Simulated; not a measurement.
Rock-salt YAs was calculated with PBE-D4 (plane waves, PAW).

Settings: plane-wave cutoff 500 eV, scalar-relativistic PAW data made under PBE.

Computed at the level's own relaxed cell.

Task: Estimate the equilibrium volume per atom and equilibrium lattice constant a that the calculation returns.

Result: 
- equilibrium volume per atom: 23.99 Å³/atom
- equilibrium lattice constant a: 5.768 Å

Computed values are for the static lattice.
